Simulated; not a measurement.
# S on the 1x1 (111) surface of fcc Rh, one in a 2x1 cell, started at the site 'top Rh'

Calculation: PBE (plane waves to 420 eV, PAW).

Slab: 9 atoms, 6.5 Å thick at the start under the adsorbate (thin: gaps and levels are the slab's own); k 6x12x1, smearing 0.1 eV, dipole-corrected; 4 atoms held, the rest relaxed; held to the start's symmetry, so lower structures may exist; spin-polarised, no spin-orbit, no U, no dispersion correction. The starting moment vanished. At the end it is bonded to 3 Rh. In PBE it is, or lies within 0.03 eV of, the lowest of the starts that converged.

```
Quantity                                                                                                                                         Result
--------------------------------------------------------------------------------------  ---------------------------------------------------------------
adsorption energy against ⅛ S8(g)                                                                                                           -159 kJ/mol
work function of the top face                                                                                                                   4.93 eV
change of the work function                                                                                                                    -0.22 eV
change of the step from the bottom to the top vacuum level, against the clean slab                                                             -0.21 eV
energy released by relaxation                                                                                                                   1.53 eV
height of the binding atom over the mean of the host atoms within 0.3 Å of the top one                                                          1.653 Å
magnetic moment of the cell                                                                                                                     0.00 μB
nearest host atoms of the binding atom                                                                         Rh at 2.25 Å, Rh at 2.31 Å, Rh at 2.31 Å
largest move of a host atom                                                                                                                      0.16 Å
note                                                                                    in the relaxation the adsorbate left its starting site by 1.5 Å
cost                                                                                                                     around 50 core-minutes (rough)
```

A negative adsorption energy means that the adsorbate is more stable on the surface than in its reference.
